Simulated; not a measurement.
Surface energy of the (203) surface of tetragonal indium in its 1x1 cell, outermost plane spacing 0.59 Å in the ideal cut, worked from total energies, which count from the potentials' own zero.

Calculation: PBE (plane waves to 420 eV, PAW).

Slab: 18 atoms, 10.0 Å thick at the start (thin: gaps and levels are the slab's own); k 11x3x1, smearing 0.1 eV, dipole-corrected; all atoms relaxed; held to the start's symmetry, so lower structures may exist; no spin, no spin-orbit, no U.

```json
[
 {"quantity": "slab, In18", "value": "-100759.3853 eV"},
 {"quantity": "bulk cell, In, on the slab's in-plane mesh", "value": "-5597.8453 eV"},
 {"quantity": "area of one face", "value": "46.851 Å²"}
]
```

Q: What surface energy follows, as the mean over the slab's two faces?

A: the slab holds N = 18 bulk cells, so E(slab) − N·E(bulk) = 1.830 eV. Divided by 2A = 93.70 Å² this is 19.5 meV/Å², and with 1 eV/Å² = 16.02 J/m², γ = 0.31 J/m².
